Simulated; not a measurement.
The starting structures come from a database of crystals and need not be the phases stable at ambient conditions.

By PBEsol, the system below comes out a metal.

Number of open channels of spin up (imposed ferromagnetic order) at the Fermi level over the two-dimensional zone of FeGe (P6/mmm, not sure to be the ambient phase, 6 atoms a cell, 14.8 Å³ an atom, -10 GPa at this level), current along the normal of (111), in fractions of the in-plane reciprocal vectors; no spin-orbit coupling.

These are PBEsol (plane waves, PAW) values and carry that method's errors.

```
|99666633366669|
|66333003336666|
|66333300336666|
|66333300366666|
|66033333336336|
|63000363333333|
|63300336330033|
|63333333630003|
|66336333333306|
|66666630033336|
|66666330033336|
|66666333003336|
|99666633366669|
|99666666666669|
```
Scale: ten equal steps from 2 (start of '0') to 5 (end of '9'), in the order '0123456789'; x runs from -0.500 to 0.429, y from -0.500 (bottom) to 0.429 (top).

Q: The cell's area is 41.68 Å². Estimate the mean number of channels and the conductance per area of one spin.

A: Mean 3.37 channels, 0 % of the zone closed; G/A = 3.874 × 10⁻⁵ S × 3.37 / 41.68 Å² = 0.31 × 10¹⁵ S/m².
